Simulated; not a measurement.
## SiO2 (C2/c, No. 15)

Method: PBE-D3(BJ) (PAW).

Numerical settings: plane-wave cutoff 500 eV, 8×8×6 k mesh (along the axes of the cell as run), Fermi–Dirac smearing 0.05 eV, scalar-relativistic PAW data made under PBE.

Cell: relaxed at this level.

```json
{
  "equilibrium_volume_per_atom": "11.59 Å³/atom",
  "band_gap": "5.69 eV (on the SCF k mesh)"
}
```

Note: the relaxation could not lower the start's symmetry, so the cell can be a saddle point above a distorted one.

It cost roughly 14 core-minutes of CPU time.
